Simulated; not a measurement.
Given:

Host crystal: monoclinic HfO2, with a band gap (PBE, scalar-relativistic without spin-orbit coupling).

End structure of P on a O site (surface) in a 2x1 cell of the 1x1 (100) surface of monoclinic HfO2 (cut with top plane 2 O):

```yaml
crystal:
  lattice:
    - [10.42402, 0.00000, 0.00000]
    - [0.00000, 5.35246, 0.00000]
    - [0.00000, 0.00000, 28.50000]
  atoms:
    - { symbol: O, position: [0.09314, 0.86339, 0.33630] }
    - { symbol: O, position: [0.59314, 0.86339, 0.33630] }
    - { symbol: O, position: [0.15686, 0.36339, 0.33630] }
    - { symbol: O, position: [0.65686, 0.36339, 0.33630] }
    - { symbol: Hf, position: [0.03647, 0.16034, 0.37281] }
    - { symbol: Hf, position: [0.53629, 0.16058, 0.37288] }
    - { symbol: Hf, position: [0.21383, 0.66028, 0.37289] }
    - { symbol: Hf, position: [0.71351, 0.66044, 0.37284] }
    - { symbol: O, position: [0.36957, 0.90116, 0.39997] }
    - { symbol: O, position: [0.86938, 0.90107, 0.39929] }
    - { symbol: O, position: [0.38054, 0.40147, 0.39963] }
    - { symbol: O, position: [0.88072, 0.40126, 0.39920] }
    - { symbol: O, position: [0.12197, 0.43989, 0.42372] }
    - { symbol: O, position: [0.62153, 0.44087, 0.42381] }
    - { symbol: O, position: [0.12843, 0.94031, 0.42372] }
    - { symbol: O, position: [0.62825, 0.93995, 0.42364] }
    - { symbol: Hf, position: [0.27671, 0.17665, 0.45092] }
    - { symbol: Hf, position: [0.77649, 0.17526, 0.45033] }
    - { symbol: Hf, position: [0.47360, 0.67725, 0.45111] }
    - { symbol: Hf, position: [0.97371, 0.67571, 0.45037] }
    - { symbol: O, position: [0.33419, 0.50287, 0.48778] }
    - { symbol: O, position: [0.83427, 0.50104, 0.48713] }
    - { symbol: O, position: [0.41687, 0.00549, 0.48789] }
    - { symbol: O, position: [0.91616, 0.00184, 0.48721] }
    - { symbol: O, position: [0.08343, 0.67474, 0.51230] }
    - { symbol: O, position: [0.58428, 0.67831, 0.51341] }
    - { symbol: O, position: [0.16728, 0.17472, 0.51316] }
    - { symbol: O, position: [0.66613, 0.17446, 0.51197] }
    - { symbol: Hf, position: [0.02526, 0.00085, 0.54913] }
    - { symbol: Hf, position: [0.52555, 0.00433, 0.55012] }
    - { symbol: Hf, position: [0.22336, 0.50398, 0.54988] }
    - { symbol: Hf, position: [0.72495, 0.49949, 0.54882] }
    - { symbol: O, position: [0.37112, 0.74563, 0.57515] }
    - { symbol: O, position: [0.86977, 0.73614, 0.57669] }
    - { symbol: O, position: [0.37744, 0.24727, 0.57992] }
    - { symbol: O, position: [0.87840, 0.23558, 0.57663] }
    - { symbol: O, position: [0.11861, 0.27496, 0.60065] }
    - { symbol: O, position: [0.62172, 0.27540, 0.59867] }
    - { symbol: O, position: [0.12719, 0.77250, 0.60000] }
    - { symbol: O, position: [0.62766, 0.77809, 0.60271] }
    - { symbol: Hf, position: [0.27757, 0.01426, 0.62683] }
    - { symbol: Hf, position: [0.78603, 0.01801, 0.62819] }
    - { symbol: Hf, position: [0.47129, 0.52036, 0.62576] }
    - { symbol: Hf, position: [0.96302, 0.51697, 0.62794] }
    - { symbol: P, position: [0.35909, 0.29497, 0.69224] }
    - { symbol: O, position: [0.84037, 0.31714, 0.66393] }
    - { symbol: O, position: [0.38929, 0.79470, 0.66460] }
    - { symbol: O, position: [0.90843, 0.81683, 0.66383] }
```

Model: 48-atom slab, 9.3 Å thick at the start (thin: gaps and levels are the slab's own), 2x4x1 mesh, Fermi-Dirac 0.01 eV, dipole correction, 4 atoms held, the rest relaxed; no symmetry held; spin-polarised, ending with about 0.5 μB a cell (the electron count is odd, so this fractional moment means a metallic state with bands crossing the Fermi level, sampled on a coarse mesh; a lower magnetic state isn't ruled out); orders that need a larger cell were not tried, no spin-orbit, no U.

Q: What is the computed formation energy against ½ O2(g), black phosphorus (PBE)?

A: 513 kJ/mol

Q: Give the change of the step from the bottom to the top vacuum level, against the clean slab at the level PBE.

A: 0.77 eV
